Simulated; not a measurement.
Given:

End structure of Cl on the 1x1 (100) surface of rock-salt TiC (cut with top plane C + Ti), one in a 2x1 cell, started at the site 'top Ti':

```
CELL_PARAMETERS angstrom
      6.12783     0.00000     0.00000
      0.00000     3.06391     0.00000
      0.00000     0.00000    25.50000
ATOMIC_POSITIONS crystal
  C  0.00000 0.00000 0.37102
  C  0.50000 0.00000 0.37102
  Ti 0.25000 0.50000 0.37574
  Ti 0.75000 0.50000 0.37574
  C  0.25000 0.50000 0.45751
  C  0.75000 0.50000 0.45751
  Ti 0.00000 0.00000 0.45820
  Ti 0.50000 0.00000 0.45820
  C  0.00000 0.00000 0.54204
  C  0.50000 0.00000 0.54202
  Ti 0.25379 0.50000 0.54300
  Ti 0.74621 0.50000 0.54300
  C  0.24470 0.50000 0.62692
  C  0.75530 0.50000 0.62692
  Ti 0.00000 0.00000 0.62424
  Ti 0.50000 0.00000 0.63313
  Cl 0.50000 0.00000 0.72341
```

Set-up: 17 atoms, 6.6 Å thick at the start under the adsorbate (thin: gaps and levels are the slab's own); mesh 5x10x1; 0.1 eV smearing; dipole correction on; 8 atoms held, the rest relaxed; start symmetry kept, larger cells not searched; no spin, no spin-orbit, no U, no dispersion correction. At the end it is bonded to Ti. In PBE it is, or lies within 0.03 eV of, the lowest of the starts that converged.

A negative adsorption energy means that the adsorbate is more stable on the surface than in its reference.

Q: What is the computed change of the step from the bottom to the top vacuum level, against the clean slab (unnamed code with PBE)?

A: 2.25 eV

Q: What change of the work function does PBE give?

A: 2.36 eV

Q: What work function of the top face does PBE give?

A: 6.81 eV

Q: Predict the adsorption energy against ½ Cl2(g) from PBE.

A: -0.61 eV
